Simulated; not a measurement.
A set of cells, compared by their work function (top / bottom face where they differ).

Cell A: a stack of composition LiAl7F built on Al (fcc, Fm-3m) (100), with 7 atoms on that crystal's sites, 9 atoms, square cell of 2.82 Å (7.9 Å²), symmetry P4mm within 0.02 Å, 14.9 Å thick under 15 Å of vacuum, in-plane vectors held at the crystal's, which may strain the added film; planes from bottom to top: Al × 7 | LiF; spin state with PBE: run without spin, k-point mesh 16×16×1.
```
CELL_PARAMETERS angstrom
      2.81646     0.00000     0.00000
      0.00000     2.81646     0.00000
      0.00000     0.00000    30.21123
ATOMIC_POSITIONS crystal
  Al 0.00000 0.00000 0.25854
  Al 0.50000 0.50000 0.32598
  Al 0.00000 0.00000 0.39182
  Al 0.50000 0.50000 0.45794
  Al 0.00000 0.00000 0.52403
  Al 0.50000 0.50000 0.58993
  Al 0.00000 0.00000 0.65730
  F  0.00000 0.00000 0.75250
  Li 0.50000 0.50000 0.75030
```

Cell B: a stack of composition Li2Al7F2 built on Al (fcc, Fm-3m) (100), with 7 atoms on that crystal's sites, 11 atoms, square cell of 2.82 Å (7.9 Å²), symmetry P4mm within 0.02 Å, 17.0 Å thick under 15 Å of vacuum, in-plane vectors held at the crystal's, which may strain the added film; planes from bottom to top: Al × 7 | LiF × 2; spin state with PBE: run without spin, k-point mesh 16×16×1.
```yaml
crystal:
  lattice:
    - [2.81646, 0.00000, 0.00000]
    - [0.00000, 2.81646, 0.00000]
    - [0.00000, 0.00000, 32.17819]
  atoms:
    - { symbol: Al, position: [0.00000, 0.00000, 0.23900] }
    - { symbol: Al, position: [0.50000, 0.50000, 0.30231] }
    - { symbol: Al, position: [0.00000, 0.00000, 0.36414] }
    - { symbol: Al, position: [0.50000, 0.50000, 0.42621] }
    - { symbol: Al, position: [0.00000, 0.00000, 0.48824] }
    - { symbol: Al, position: [0.50000, 0.50000, 0.55010] }
    - { symbol: Al, position: [0.00000, 0.00000, 0.61335] }
    - { symbol: F, position: [0.00000, 0.00000, 0.70318] }
    - { symbol: Li, position: [0.50000, 0.50000, 0.70425] }
    - { symbol: F, position: [0.50000, 0.50000, 0.76744] }
    - { symbol: Li, position: [0.00000, 0.00000, 0.76507] }
```

Computed with an electronic-structure code (plane waves, PAW), the program's default PAW set, cutoff 420 eV, 500 eV for r2SCAN. The structures are at rest with PBE+D3(BJ), within the held lattices; other levels are single points on them. Neutral cells; Fermi-Dirac smearing of at most 0.10 eV in the solids, energies taken to zero width. The lattices are those relaxed with PBE+D3(BJ) or held as stated, so at other levels the solids can be strained, which adds to the spread. The structures are the rest points that the relaxations reached, not proven lowest. Values are for these cell sizes. A dispersion term ran beside these levels; it doesn't touch the electrons. Vacuum level less Fermi level; the slabs are metallic.

Question: What does r2SCAN give for the work function (top / bottom face where they differ) of each cell (eV)?

Answer: 
```csv
cell,r2SCAN
A,3.52 / 4.30
B,3.41 / 4.30
```

With r2SCAN the top face's value of A exceeds that of B by 0.11 eV.

Question: How do the other levels compare?

Answer: 
| cell | PBE |
|---|---|
| A | 3.50 / 4.22 |
| B | 3.39 / 4.22 |

With PBE the top face's value of A exceeds that of B by 0.11 eV.

The program is an electronic-structure code.
